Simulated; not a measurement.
# SrB6, pressure series

The reference is SrB$_{6}$ (space group Pm-3m, No. 221; a = 4.173 Å).

Cell and atoms are relaxed at each pressure.

Method: PBEsol/PAW, without spin-orbit coupling.

```tsv
pressure (GPa)	volume per atom (Å³/atom)
-2	10.519
-1	?
0	10.378
0.7	10.331
1.5	10.277
3	10.182
5	10.060
7.5	9.916
10	9.781
```

Fit the third-order Birch–Murnaghan form P(V) = (3B₀/2)[(V₀/V)^(7/3) − (V₀/V)^(5/3)]·[1 + (3/4)(B₀′ − 4)((V₀/V)^(2/3) − 1)] (squares taken in P) to the rows shown and predict the withheld row.

Least squares on the printed values gives V₀ = 10.378 Å³/atom, B₀ = 152 GPa, B₀′ = 3.6; this predicts 10.447 Å³/atom, and the run gives 10.448 Å³/atom, in agreement.

The mesh was chosen for an insulator and is coarse for the gapless case. Load acts through the strain it causes; cell and atoms are relaxed under it. Whether these cells are dynamically stable was not tested. No other phases were tried under pressure. The final runs are not spin-polarised.
